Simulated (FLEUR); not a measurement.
**Equation of state of AlB2-type HfB2 (space group 191): energy against volume (FLEUR, PBE)**

```yaml
crystal:
  lattice:
    - [3.08417, 0.00000, 0.00000]
    - [-1.54208, 2.67097, 0.00000]
    - [0.00000, 0.00000, 3.41812]
  atoms:
    - { symbol: Hf, position: [0.00000, 0.00000, 0.00000] }
    - { symbol: B, position: [0.66667, 0.33333, 0.50000] }
    - { symbol: B, position: [0.33333, 0.66667, 0.50000] }
```

Method of the run: PBE, all-electron FLAPW (FLEUR), scalar-relativistic valence in FLEUR. Settings: Kmax = 4.45 1/bohr; GmaxXC = 15.6 1/bohr; xcFunctional = pbe; jspins = 1; l_soc = F; mode = hist; fermiSmearingEnergy = 0.00183747 Htr; mesh (inpgen div1-3) = 21 21 17; inpgen gamma flag = false; Gmax = 15.6 1/bohr; numbands = 0; maxIterBroyd = 40; imix = Anderson; alpha = 0.05; precondParam = 0; minDistance = 1e-05 me/bohr^3. The cell above is the first row's. The rows scale it uniformly. In all rows fractional positions and the k mesh are held. E is the free energy at the stated smearing, counted from the lowest row.

```csv
V (Å^3/atom),E (meV/atom)
9.386,?
9.590,11.99
9.794,2.44
9.998,0.00
10.202,3.98
10.406,13.78
10.610,28.86
10.814,48.70
11.018,72.88
```

Taking the third-order Birch-Murnaghan form, a cubic in V^(-2/3) for E over the 8 complete rows: With u = V^(-2/3) - 0.211, the rows have u = 0.010541, 0.007454, 0.004472, 0.001590, -0.001197, -0.003895, -0.006508, -0.009040. Least squares gives E = 8.855 - 3664.55·u + 377046·u² - 112852·u³. Residuals (row less fit): 0.001, -0.002, 0.002, -0.001, -0.002, 0.005, -0.004, 0.001; standard error 0.004 (degrees of freedom: 4). Its minimum lies at u = 0.004870, so V0 = (0.215870)^(-3/2) = 9.970. There d²E/du² = 750800 and d³E/du³ = -677100, so B0 = (4/9) × 9.970^(-7/3) × 750800 × 0.160218 = 250 GPa (the last factor turns the table's units into GPa), and B0' = 4 + (2/3) × 0.215870 × (-677100)/750800 = 3.9.

Problem. Predict the withheld E at V = 9.386 from the fit, and compare with the calculation.

Solution. u = 0.013740, so E = 8.855 - 3664.55 × 0.013740 + 377046 × 0.013740² - 112852 × 0.013740³ = 29.393 meV/atom. The calculation gives 29.39 meV/atom, which the fit meets to the printed digits. The row lies outside the fitted rows, so this is an extrapolation. From the scatter of the fitted rows alone, a prediction at this place has a standard error of 0.011 meV/atom, so the miss is 0.3 times that.

Carrying the step between the two nearest rows on in a straight line would have given 21.54, off by 7.85; series whose last step already gives the withheld value aren't shown. The scan was laid around a cell of about the measured size, scaled by a guess for this functional; axis ratios and inner coordinates come from that cell. The runs keep the symmetry of the cell, so they don't test it for distortions. Values depend on the basis (sphere radii, cutoffs, local orbitals), which need not be converged. Spin-orbit coupling is off. The shape of the cell and the inner coordinates aren't relaxed, so V0 and B0 belong to this uniform scaling; a relaxed crystal lies no higher in energy and is usually softer. Cutoffs and mesh are single choices, not tested for convergence of this quantity. Series with a scatter that would blur these digits, or in which a gap closes, are not shown. Nor are scans whose minimum lies at an end fitted in this form.
